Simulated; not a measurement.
## Migration barriers: interstitial Li in KF (Fm-3m), charge state +1

Defect: interstitial Li in KF (Fm-3m), charge state +1. Method: PBE, PAW (plane waves to 420 eV).

Cell of 64 host sites held at the relaxed PBE lattice; the Γ point alone; Fermi-Dirac width 0.01 eV, spin-restricted; finite-size errors left in. Static, classical nuclei. The charge state is imposed; whether it is stable for some Fermi level was not computed. Sites that were not tried may lie lower.

Barriers: single points on a 2×2×2 k-point mesh shifted by half a step at the bands' geometries.

| Route | Start site over the lowest site run (eV) | Hop (Å) | Forward barrier (eV) | Backward barrier (eV) | Neighbours at the start | Neighbours at the saddle | Saddle order | Forward, on the band's own sampling (eV) |
|---|---|---|---|---|---|---|---|---|
| several atoms move together, Li the farthest | 0.00 | 2.71 | 0.87 | 0.87 | 4 F at 1.91 Å | 2 F at 1.71 Å | not checked, on a symmetry element | 0.87 |

Paths come from nudged elastic bands with a climbing image.  A band can be held on a symmetry element, so unchecked saddle points there may be too high.
